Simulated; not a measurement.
The parent structure is PbTe in the zinc blende structure (space group F-43m, No. 216; a = 7.284 Å; a hypothetical phase, not in the database extracts checked).

The other end (x = 1) is PbSe in the zinc blende structure (space group F-43m, No. 216; a hypothetical phase, not in the database extracts checked): 40.10 Å³/atom, gap 0.79 eV; this end may not be an ambient phase.

Calculations: r2SCAN, spin-orbit coupling left out.

For the base:

| Property | Result |
|---|---|
| Band gap | 0.75 eV |

The change: a fraction x = 0.5 of the Te sites is given to Se, ordered in a cell of 8 atoms (starting symmetry Pmn2_1) and fully relaxed. On relaxing, the cell leaves the zinc blende structure and collapses to a much denser one (32.6 Å³/atom, against 48.3 Å³/atom for the base), in which Te and Se have six Pb neighbours instead of four.

Tabulated Pauling electronegativity and covalent radius: Te 2.10, 1.38 Å; Se 2.55, 1.20 Å.

Starting cell:

```yaml
crystal:
  lattice:
    - [0.00000, -3.53592, -3.53592]
    - [-7.07185, 0.00000, 0.00000]
    - [0.00000, 7.07185, -7.07185]
  atoms:
    - { symbol: Te, position: [0.50000, 0.25000, 0.00000] }
    - { symbol: Se, position: [0.00000, 0.75000, 0.75000] }
    - { symbol: Se, position: [0.50000, 0.25000, 0.50000] }
    - { symbol: Te, position: [0.00000, 0.75000, 0.25000] }
    - { symbol: Pb, position: [0.00000, 0.00000, 0.00000] }
    - { symbol: Pb, position: [0.50000, 0.50000, 0.75000] }
    - { symbol: Pb, position: [0.00000, 0.00000, 0.50000] }
    - { symbol: Pb, position: [0.50000, 0.50000, 0.25000] }
```

Task: Predict the band gap of the collapsed cell.

Result: The band gap increases by 0.12 eV (0.75 eV → 0.87 eV). This compares two different structures, so it isn't the effect of Se within zinc blende.

Task: Estimate the effect on the gap character.

Result: The gap character (in this cell's own zone, which can be folded) comes out as direct at X.

These are small ordered cells, not random alloys; other orderings at the same x differ. With Pb and Te present, leaving out spin-orbit coupling can change the band edges. No phonon test of stability was made. Under x(Se) = 0.5, 8 atoms, Pmn2_1 the cell changed shape so far that it is another structure. Labels are those of the standard path for the cell's own space group.
